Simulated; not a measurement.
Amorphous cells of 8 compositions: the gap between the highest filled and lowest empty level at the zone centre, by PBE and by a single point of HSE06 on the same geometry (PBE, scalar-relativistic without spin-orbit coupling (plane waves to 420 eV, PAW); exact exchange cut at the cells' faces). The networks come from melt-quench runs on the CHGNet potential at compositions and starting densities chosen by hand, with anions pushed apart in the CHGNet dynamics, and DFT then relaxed them. The cells are small and were quenched far faster than real films, so single cells scatter. Defect or tail levels can set these gaps. The rows are the first to finish with both values and no moments.

| cell | PBE gap x (eV) | HSE06 gap y (eV) |
|---|---|---|
| A (Si30N44Ge3, 3.15 g/cm3) | 0.77 | 1.83 |
| B (Si30N44Zr3, 3.30 g/cm3) | 0.94 | 1.97 |
| C (Si33N40, 2.94 g/cm3) | 1.01 | 1.83 |
| D (Si30N44Ti3, 3.05 g/cm3) | 1.21 | 2.61 |
| E (Si30N45Ta3, 3.78 g/cm3) | 1.65 | 2.82 |
| F (Si45N60, 2.89 g/cm3) | 1.76 | withheld |
| G (Si30N42Mg3, 2.97 g/cm3) | 2.09 | 3.40 |
| H (Si30N44Hf3, 3.81 g/cm3) | 2.12 | 3.42 |

**Question.** Fit a straight line through the 7 full rows and predict the withheld value for F (Si45N60, 2.89 g/cm3).

**Answer.** Means: x = 1.399, y = 2.554. Slope = Σ(Δx Δy) / Σ(Δx²) = 2.27 / 1.854 = 1.22; the r.m.s. residual is 0.146. Prediction: 2.554 + 1.22 × (1.76 − 1.399) = 3.00. The run gave 3.00, 0.00 above the line.
